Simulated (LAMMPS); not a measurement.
MD from the melt across the composition of Cu (fcc) with a share x of Cu sites Ni; each row has its own temperature.

Model: classical MD, pair style eam, the elements' _smf7.eam files (smf7) (LAMMPS).

```json
[
 {"x": "0.1", "volume": "13.515 ± 0.001 Å³/atom", "state": "liquid", "enthalpy": "-3.1286 ± 0.0003 eV/atom", "self-diffusion coefficient of Cu (not corrected for cell size)": "(3.16 ± 0.03) × 10^-5 cm²/s", "T (K)": "1330"},
 {"x": "0.25", "volume": "13.538 ± 0.003 Å³/atom", "state": "liquid", "enthalpy": "-3.2397 ± 0.0004 eV/atom", "self-diffusion coefficient of Cu (not corrected for cell size)": "(3.15 ± 0.05) × 10^-5 cm²/s", "T (K)": "1380"},
 {"x": "0.5", "volume": "13.414 ± 0.002 Å³/atom", "state": "liquid", "enthalpy": "-3.4200 ± 0.0003 eV/atom", "self-diffusion coefficient of Cu (not corrected for cell size)": "(3.13 ± 0.03) × 10^-5 cm²/s", "T (K)": "1470"},
 {"x": "0.75", "volume": "13.072 ± 0.003 Å³/atom", "state": "liquid", "enthalpy": "-3.6072 ± 0.0006 eV/atom", "self-diffusion coefficient of Cu (not corrected for cell size)": "(3.0 ± 0.1) × 10^-5 cm²/s", "T (K)": "1550"},
 {"x": "0.9", "volume": "12.779 ± 0.002 Å³/atom", "state": "liquid", "enthalpy": "-3.7226 ± 0.0004 eV/atom", "self-diffusion coefficient of Cu (not corrected for cell size)": "(2.88 ± 0.04) × 10^-5 cm²/s", "T (K)": "1610"}
]
```

Caution: a run this short can hold a crystal over, or a liquid under, the potential's own melting point, which these runs don't give.

States go by the mean squared displacement: a species diffuses where it passes 1.5 Å², still rises and gives D over 1e-6 cm²/s; a crystal has left its structure where atoms lie 0.35 Å off their sites on average or a cubic box changes its shape by 3 %, or the axial ratios of another lie 8 % off the starting cell's, which the potential's own relaxation can also do.

Errors of D are the spread over four groups of atoms in one short run; a floor of about 5 %, a picked value, is safer.

Errors shown are sampling errors alone.
